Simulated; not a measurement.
Pulling apart hcp Hf on a (0001) plane

A periodic column of 6 atoms of hcp Hf on a (0001) plane, 15.2 Å high with a cross-section of 8.90 Å², is opened rigidly by δ between two planes (Hf and Hf) that lie 2.53 Å apart in the crystal; no atom relaxes. E is the energy per area over the closed crystal. It reaches 3.57 J/m² at δ = 3.5 Å and 3.686 J/m² at 7 Å, which is taken as W, the work of separation into unrelaxed faces. Rose's binding relation, made for metals, has E = W·[1 - (1 + t)·exp(-t)] with t = δ/λ, so each row gives a t, and t should be a line through zero in δ. At large t a small error in W moves t much: 1 % in W is about 0.05 at t = 3. Level of theory: PBE (plane waves to 420 eV, PAW). All rows share a 15×15×3 k mesh and Fermi-Dirac smearing of 0.1 eV (energies taken to zero smearing), without spin polarisation or spin-orbit coupling.

| δ (Å) | t | E (J/m²) |
|---|---|---|
| 0.30 | 0.38 | 0.208 |
| 0.45 | 0.58 | 0.426 |
| 0.60 | 0.78 | 0.683 |
| 0.80 | 1.06 | 1.055 |
| 1.00 | 1.34 | 1.429 |
| 1.70 | ? | ? |

Fit t of the 5 rows that show it with a straight line. With u = δ - 0.63, the rows have u = -0.33000, -0.18000, -0.03000, 0.17000, 0.37000. Means: u 0, t 0.828. About the means, the sum of products is 0.42280 and the sum of squares of u is 0.30800; the slope is their ratio. Least squares gives t = 0.828 + 1.373·u. Residuals (row less fit): 0.005, -0.001, -0.007, -0.001, 0.004; standard error 0.006 (degrees of freedom: 3). The slope gives λ = 0.73 Å, and the line's value at δ = 0 is -0.04, where the relation has zero. The relation's largest opening stress is W/(e·λ) = 3.686/(2.718 × 0.73) × 10 = 19 GPa; the steepest step between computed openings has 19 GPa.

**Question.** Predict the withheld t at δ = 1.70 from the fit, and compare with the calculation.

**Answer.** u = 1.07000, so t = 0.828 + 1.373 × 1.07000 = 2.297. The calculation gives 2.38, 0.083 above the prediction (4.2 % of the range of t in the table). The row lies outside the fitted rows, so this is an extrapolation.

 Openings of 0.15, 1.3, 2.2 and 2.8 Å were run too and aren't shown. Only series are tabulated where E rises all the way to W of 0.6 J/m² or more and the shown t lie near a line through zero, so the table doesn't show how often the relation holds.

In energy, the predicted t means E = 3.686 × [1 - (1 + 2.30)·exp(-2.30)] = 2.47 J/m², against 2.53 J/m² from the run.

Each row is one calculation, so residuals can be the form's limits or numerical noise.
